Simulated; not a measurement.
Worked example: zone-centre phonon calculation of CdSe (Fm-3m, 2 atoms in the cell).

Method of the run: LDA (PW92), default PAW files made with PBE (plane waves).

```yaml
crystal:
  lattice:
    - [0.00000, 2.88833, 2.88833]
    - [2.88833, 0.00000, 2.88833]
    - [2.88833, 2.88833, 0.00000]
  atoms:
    - { symbol: Cd, position: [0.00000, 0.00000, 0.00000] }
    - { symbol: Se, position: [0.50000, 0.50000, 0.50000] }
```

Reference input (self-consistent single point, DFT, LDA (PW92), plane waves, default PAW files made with PBE): basis.ecutwfc = 420 eV; kpoints.mp_grid.grid = 10 10 10; hamiltonian.xc = lda; hamiltonian.pseudopotentials = {kind: paw} (the program's default PAW files); scf.occupations.method = fermi_dirac; scf.occupations.width = 0.1 eV. This run's input differs from it in these lines:

```diff
@@ -18,6 +18,5 @@
   occupations: { method: fermi_dirac, width: 0.1 }
-output:
-  forces: true
-  eigenvalues: true
-  stress: true
+  convergence: { dr2_threshold: 1.0e-05 eV }
+phonons:
+  method: dfpt
```

Output, abridged:

```
SCF iter   1: F=—  HF=-13501.970990 eV  |F-HF|=—  |Δ(HF+E_count)|=         —  Δρ=7.92e-3  dr2=2.25e-2  ethr=1.77e-3  ⟨swp⟩=5.4  Hψ=9057  notcnv=0
all-band conjugate gradients solve this SCF's bands
preconditioner: auto → none
SCF iter   2: F=—  HF=-13501.964569 eV  |F-HF|=—  |Δ(HF+E_count)|=   6.42e-3  Δρ=2.56e-3  dr2=1.31e-3  ethr=6.26e-5  ⟨swp⟩=2.0  Hψ=4039  notcnv=0
SCF iter   3: F=—  HF=-13501.964275 eV  |F-HF|=—  |Δ(HF+E_count)|=   2.94e-4  Δρ=1.17e-3  dr2=2.71e-4  ethr=3.63e-6  ⟨swp⟩=2.8  Hψ=4116  notcnv=0
SCF iter   4: F=—  HF=-13501.964227 eV  |F-HF|=—  |Δ(HF+E_count)|=   4.83e-5  Δρ=1.73e-4  dr2=1.88e-5  ethr=7.52e-7  ⟨swp⟩=2.6  Hψ=3258  notcnv=0
iter 5 did not close the SCF: its close was put off for the readings that it lacked (scf_convergence_deferred on its scf_iter line)
SCF iter   5: F=-13501.964220 eV  HF=-13501.964221 eV  |F-HF|=7.25e-7  |Δ(HF+E_count)|=   5.88e-6  Δρ=3.04e-5  dr2=7.21e-7  ethr=5.21e-8  ⟨swp⟩=2.0  Hψ=3092  notcnv=0
SCF iter   6: F=-13501.964221 eV  HF=-13501.964221 eV  |F-HF|=9.64e-9  |Δ(HF+E_count)|=   2.60e-7  Δρ=7.66e-6  dr2=2.14e-8  ethr=2.00e-9  ⟨swp⟩=5.1  Hψ=13610  notcnv=0
SCF 1 converged in 6 iterations: F = -13501.964221 eV  dr2 = 2.14e-8
DFPT response loops at Γ: preconditioner auto → Kerker (q_TF=auto, 2.599 Å⁻¹) (partly filled bands, converged f_vac=0.033) …
Free energy (F): -13501.964221 eV
Internal energy: -13501.946422 eV  (E = F + TS)
E sigma→0 (E₀):  -13501.955321 eV
Entropy (-TS):   -0.017799 eV (-8.900 meV/atom)
Fermi energy:    9.517835 eV
--- Phonons (Γ-DFPT): 2 representative perturbations + reference, on 102 of 1000 k-points (Σ response iterations 7) ---
  k mesh reduced under 8 symmetry operations, with k and −k counted as one. Each operation leaves every solved perturbation unchanged …
  ASR residual: 4.029e-3 → 0.000e0 eV/Å²; symmetrization residual: 1.554e-8 eV/Å²
  ASR residual per site (eV/Å²): 4.03e-3 3.96e-3
  Γ frequencies (cm⁻¹): 0.00 0.00 0.00 51.94 51.94 51.94
  non-analytic LO–TO correction: not included (Born effective charges unavailable; polar crystals: no LO–TO splitting at Γ)
```

The run converged in 6 iterations.  The full log also holds: “iter 5 did not close the SCF: its close was put off for the readings that it lacked (scf_convergence_deferred on its scf_iter line)”.

Summary of the result:
```
Quantity                                                               Result
--------------------------------------------------------  -------------------
Free energy E − TS (on the zero of these files)                -13501.9642 eV
Fermi level (on the code's own zero)                                  9.52 eV
Zone-centre frequencies (cm⁻¹; negative means imaginary)  0, 0, 0, 52, 52, 52
```

The starting cell comes from a database of computed structures (which also holds hypothetical and non-ambient phases and stackings), without a prior relaxation at this level. Its lattice was rescaled by up to half a per cent. This is the rocksalt phase, which CdSe takes under pressure, not its ambient wurtzite or zinc-blende form. At this level the cell is stretched (pressure about −6.7 GPa), which softens the optical modes, and its bands overlap by about 0.63 eV, so the run treats it as a metal. The 52 cm⁻¹ belongs to this stretched cell, not to the relaxed or compressed crystal.

Keys are those of the program.
